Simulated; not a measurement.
(AlP)9/(GaP)1 zinc blende (110) superlattice on AlP

A (110) superlattice of 9 layers of AlP and 1 of GaP (both in the zinc blende type), in-plane lattice that of AlP; the cell holds Al9P10Ga1.

Calculation: PBE (plane waves to 420 eV, PAW). Scalar-relativistic, without spin–orbit coupling; PBE gaps are too small against experiment. Its k-point mesh 6×5×2, Fermi–Dirac width 0.01 eV.

- period: 19.47 Å
- in-plane lattice vector: 3.895 Å
- PBE gap of the superlattice over the mesh and listed points off it: 1.58 eV

```yaml
crystal:
  lattice:
    - [3.89517, 0.00000, 0.00000]
    - [0.00000, 5.50745, 0.00000]
    - [0.00000, 0.00000, 19.47080]
  atoms:
    - { symbol: Al, position: [0.00000, 0.00006, 0.00005] }
    - { symbol: P, position: [0.50000, 0.24950, 0.00012] }
    - { symbol: Al, position: [0.50000, 0.50008, 0.09998] }
    - { symbol: P, position: [0.00000, 0.75001, 0.10005] }
    - { symbol: Al, position: [0.00000, 0.00000, 0.20002] }
    - { symbol: P, position: [0.50000, 0.24990, 0.19998] }
    - { symbol: Al, position: [0.50000, 0.49996, 0.29999] }
    - { symbol: P, position: [0.00000, 0.74989, 0.30001] }
    - { symbol: Al, position: [0.00000, 0.99997, 0.40000] }
    - { symbol: P, position: [0.50000, 0.24991, 0.40000] }
    - { symbol: Al, position: [0.50000, 0.49996, 0.50001] }
    - { symbol: P, position: [0.00000, 0.74989, 0.49999] }
    - { symbol: Al, position: [0.00000, 0.00000, 0.59998] }
    - { symbol: P, position: [0.50000, 0.24990, 0.60002] }
    - { symbol: Al, position: [0.50000, 0.50008, 0.70002] }
    - { symbol: P, position: [0.00000, 0.75001, 0.69995] }
    - { symbol: Al, position: [0.00000, 0.00006, 0.79995] }
    - { symbol: P, position: [0.50000, 0.24950, 0.79988] }
    - { symbol: Ga, position: [0.50000, 0.50020, 0.90000] }
    - { symbol: P, position: [0.00000, 0.75110, 0.90000] }
```
